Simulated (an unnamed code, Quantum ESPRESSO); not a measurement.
**One structure in several programs: SrC2 (C2/c, 6 atoms in the cell)**

Self-consistent single point.

```
SrC2
1.0
    3.52913    -2.21584     0.00000
    3.52913     2.21584     0.00000
   -2.38547     0.00000     7.41439
Sr C
2 4
Cartesian
  1.74003   1.42332   5.56079
  2.93276  -1.42332   1.85360
  0.61319  -0.65119   4.13434
  4.05960   0.65119   3.28005
  2.86687  -0.65119   6.98725
  1.80592   0.65119   0.42714
```

Shared settings, as the unnamed code writes them: kpoints.mp_grid.grid = 6 6 3; magnetization.spin_orbit = true; scf.occupations.method = fixed. Potentials and cutoffs stand in the table.

```
code                                                                                                            model  pressure (GPa)  largest force (eV/Å)  gap on the mesh (eV)   cutoff
----------------  ---------------------------------------------------------------------------------------------------  --------------  --------------------  --------------------  -------
Quantum ESPRESSO  LDA (PZ), spin-orbit coupling, PseudoDojo fully relativistic norm-conserving (PBE) pseudopotentials           -2.35                 0.856                 2.021    85 Ry
unnamed                                                  LDA (PW92) with spin-orbit coupling, PAW files made with PBE           -3.74                 0.050                 2.092  default
```

Size of the force on each atom (eV/Å): Sizes of forces hide their directions.

```csv
code,Sr1,Sr2,C3,C4,C5,C6
Quantum ESPRESSO,0.018,0.018,0.856,0.856,0.856,0.856
unnamed code,0.021,0.021,0.050,0.050,0.050,0.050
```

Gaps are read on the mesh.

The spread over the programs that give each value: pressure within 1.39 GPa; largest force within 0.806 eV/Å; gap on the mesh within 0.071 eV.

The unnamed code's pressure is given at a fixed set of plane waves, as the other plane-wave codes print theirs; with its correction for the finite basis it is -3.60 GPa. The same LDA comes in different parametrisations, which differ slightly and can't explain the gap between the forces on carbon. Both runs use LDA on potentials made with PBE, and the two kinds of potential (norm-conserving and PAW) carry this mismatch differently. In Quantum ESPRESSO the large forces point almost along the short, stiff C–C bonds, where a small shift in the preferred bond length gives a large force. The spread is therefore not a measure of how well the programs agree on LDA with consistent potentials.

The starting cell comes from a database of computed structures (which also holds hypothetical and non-ambient phases and stackings), without a prior relaxation at this level.

Left out of this page: ABINIT (with a known weakness of the program).

Keys are those of the unnamed code.
